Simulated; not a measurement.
CrGe (model structure, from the rocksalt type, Fm-3m, No. 225) was calculated with HSE06 (plane waves, PAW).

Run with plane-wave cutoff 500 eV, 8×8×8 k mesh, Fermi–Dirac smearing 0.05 eV, spin-polarised with parallel moments, scalar-relativistic PAW data made under PBE.

Cell (relaxed with r²SCAN):

```yaml
crystal:
  lattice:
    - [0.00000, 2.52461, 2.52461]
    - [2.52461, 0.00000, 2.52461]
    - [2.52461, 2.52461, 0.00000]
  atoms:
    - { symbol: Ge, position: [0.00000, 0.00000, 0.00000] }
    - { symbol: Cr, position: [0.50000, 0.50000, 0.50000] }
```

**Question.** Estimate the magnetic moment (largest site, within a sphere) that the calculation returns.

**Answer.** 
* **magnetic moment (largest site, within a sphere)**: 3.00 μB

The run finds no gap.

Note: the magnetic order was assumed, not searched for or taken from measurement; hybrids on metals are sensitive to the k mesh and can open a false gap; the cell keeps the symmetry of its start, so it can be a saddle point; cell and atoms aren't relaxed at this level (pressure 3.7 GPa).

Moments are spin moments.

The computed numbers hold no vibrational or temperature effects.

The result took about 4 core-minutes (a rough figure).

A model structure was made by putting elements into a prototype or built by hand; it is no filed structure, need not be a known phase, and can be a saddle point held by its symmetry.

The program is an electronic-structure code.
